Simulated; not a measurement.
Take IrGe (space group Pnma, No. 62; a = 5.550 Å, b = 3.557 Å, c = 6.250 Å) as the base. Axes: x, y, z lie along a, b, c of the conventional cell.

Level of theory: PBEsol, spin-orbit coupling left out.

Base values:

```
Quantity                           Result
-----------------------------  ----------
Pressure                          0.0 GPa
Shortest interatomic distance  4.688 bohr
Band gap                             zero
```

It is then changed as follows: the symmetric strain tensor [0.0009 0.0035 -0.0025; 0.0035 -0.0081 0.0049; -0.0025 0.0049 0.0109]; the atoms relax in the strained cell.

Problem. How does this affect the energy relative to the base, largest internal atomic displacement, pressure, shortest interatomic distance and band gap?

Solution. The energy goes up by 1.4 meV/atom; the largest internal atomic displacement is 0.021 Å; the pressure (mean of the normal stresses, compression positive) goes from zero to -0.8 GPa; the shortest interatomic distance decreases by 0.009 bohr, from 4.688 bohr to 4.679 bohr; the band gap remains zero.

Without a gap, meshes like the base's 9×13×8 leave anisotropic stresses uncertain by several tenths of a GPa, and small strain energies with them. Whether these cells are dynamically stable was not tested. All final runs are without spin polarisation.
